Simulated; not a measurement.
Take KI in the rock salt structure (space group Fm-3m, No. 225; a = 7.1824 Å) as the base. Axes: x, y, z lie along the cube axes.

All numbers come from Kohn–Sham DFT with the PBE functional, run with PAW and 420 eV plane waves, spin-orbit coupling left out.

Before the change:

| Item | Result |
|---|---|
| Valley order | Γ 3.86 eV; X along ⟨100⟩ 5.02 eV |
| Valence-band top at Γ | 0.00, 0.00, 0.00 eV |
| Volume per atom | 46.32 Å³ |

Modification: biaxial strain −1.25 %, plane normal [111], relaxed out of plane (Cartesian); in-plane vectors clamped, the third vector and the atoms free.

Q: What does the calculation give for the valley order, valence-band top at Γ, energy relative to the base and volume per atom after the change?

A: The valley order (the lowest conduction-band minima on the path, energy above the VBM, named in the base's zone) changes from Γ 3.86 eV; X along ⟨100⟩ 5.02 eV to Γ 3.86 eV; X along [010] 4.97 eV; the valence-band top at Γ (three highest levels, from the VBM) goes from 0.00, 0.00, 0.00 eV to 0.00, 0.00, -0.06 eV; the energy goes up by 0.7 meV/atom; the volume per atom shrinks by 0.572 Å³ (46.32 Å³ → 45.74 Å³).

With I present, leaving out spin-orbit coupling can change the band edges. The levels and masses belong to the bands next to the band gap. Stability against distortions was not tested.
